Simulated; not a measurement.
# Convergence study of the plane-wave cutoff for TaNi3 (Fmm2, 4 atoms in the cell)

```xyz
4
Lattice="0.0000 2.5588 3.7157 2.5540 0.0000 3.7157 2.5540 2.5588 0.0000" Properties=species:S:1:pos:R:3 pbc="T T T"
Ta     0.0000     0.0000     0.0500
Ni     2.5540     2.5588     3.7157
Ni     1.2770     1.2794     1.8578
Ni     3.8310     3.8382     5.5735
```

Level of theory: PBEsol, default PAW files made with PBE (plane waves).

Base settings: basis.ecutwfc = 420 eV; kpoints.mp_grid.grid = 7 7 7; hamiltonian.xc = pbesol; hamiltonian.pseudopotentials = {kind: paw} (the program's default PAW files); scf.occupations.method = fermi_dirac; scf.occupations.width = 0.1 eV.

The second cell is the first with its lattice scaled by 0.98.

The mesh stays at the base's, so the ladder's end is converged at best in this setting alone.

The first pressure column holds the program's estimate of the finite-basis (Pulay) stress, which hides part of the cutoff error; the other is without it.

Only quantities that move along the ladder and can be compared are tabulated.

The count of work is k-points × plane waves × bands × iterations; it is no time. 

The starting cell comes from a database of computed structures (which also holds hypothetical and non-ambient phases and stackings), without a prior relaxation at this level. Its lattice was rescaled by up to half a per cent. One atom was moved a little off its site on purpose. Spin polarisation is off. In the base run, with a pressure of about -4 GPa the cell is away from its equilibrium volume at this level.

Steps (basis.ecutwfc): 145 eV; 170 eV; 190 eV; 210 eV; 230 eV; 250 eV; 295 eV; 335 eV; 380 eV; 420 eV; 460 eV; 505 eV; 565 eV; 630 eV; 735 eV; 840 eV; 1010 eV.

**Question.** What is the coarsest basis.ecutwfc that holds the pressure within 1 GPa of the last step, with all finer ones?

**Answer.** 335 eV, at 0.19 of the last step's count of work; the step before is off by 2.0 GPa.

**Question.** What is the coarsest basis.ecutwfc that holds the free energy within 0.5 meV/atom of the last step, with all finer ones?

**Answer.** 630 eV; the step before is off by 0.61 meV/atom.

**Question.** What is the coarsest basis.ecutwfc that holds the energy of the compressed cell less the first within 1 meV/atom of the last step, with all finer ones?

**Answer.** 380 eV, at 0.22 of the last step's count of work; the step before is off by 1.1 meV/atom.

| basis.ecutwfc | free energy less the last step's (meV/atom) | energy of the compressed cell less the first (meV/atom) | pressure (GPa) | pressure without the Pulay estimate (GPa) | largest difference of a force vector from the last step's (eV/Å) | count of work / last |
|---|---|---|---|---|---|---|
| 145 eV | 81800.52 | 58.33 | -58.66 | -3839.22 | 2.548 | 0.11 |
| 170 eV | 33320.20 | -338.38 | -56.18 | -1805.74 | 0.326 | 0.084 |
| 190 eV | 16613.26 | -217.99 | -44.34 | -993.86 | 0.493 | 0.097 |
| 210 eV | 8323.99 | -54.33 | -16.59 | -552.46 | 0.401 | 0.10 |
| 230 eV | 4144.56 | -16.74 | 0.56 | -306.38 | 0.221 | 0.13 |
| 250 eV | 1926.63 | 54.07 | 4.05 | -162.00 | 0.074 | 0.14 |
| 295 eV | 285.22 | 22.07 | -2.46 | -36.34 | 0.010 | 0.16 |
| 335 eV | 40.64 | 14.21 | -4.26 | -10.54 | 0.004 | 0.19 |
| 380 eV | 4.15 | 13.43 | -4.39 | -4.93 | 0.001 | 0.22 |
| 420 eV | 1.91 | 13.26 | -4.43 | -4.49 | 0.001 | 0.27 |
| 460 eV | 1.33 | 13.20 | -4.44 | -4.50 | 0.000 | 0.30 |
| 505 eV | 0.85 | 13.19 | -4.44 | -4.47 | 0.000 | 0.35 |
| 565 eV | 0.61 | 13.17 | -4.45 | -4.46 | 0.000 | 0.41 |
| 630 eV | 0.41 | 13.15 | -4.45 | -4.47 | 0.000 | 0.49 |
| 735 eV | 0.14 | 13.14 | -4.45 | -4.46 | 0.000 | 0.68 |
| 840 eV | 0.08 | 13.13 | -4.45 | -4.46 | 0.000 | 0.75 |
| 1010 eV | 0.00 | 13.13 | -4.45 | -4.45 | 0.000 | 1.0 |

The energy difference between the two cells stays within 1 meV/atom of the last step's from 380 eV on, the total only from 505 eV on: much of the error is common to both cells and cancels.

At the lowest cutoff the pressure without the Pulay estimate lies 3830 GPa under the last step's, the usual sign of Pulay stress in an incomplete plane-wave basis.

Keys are those of the program.
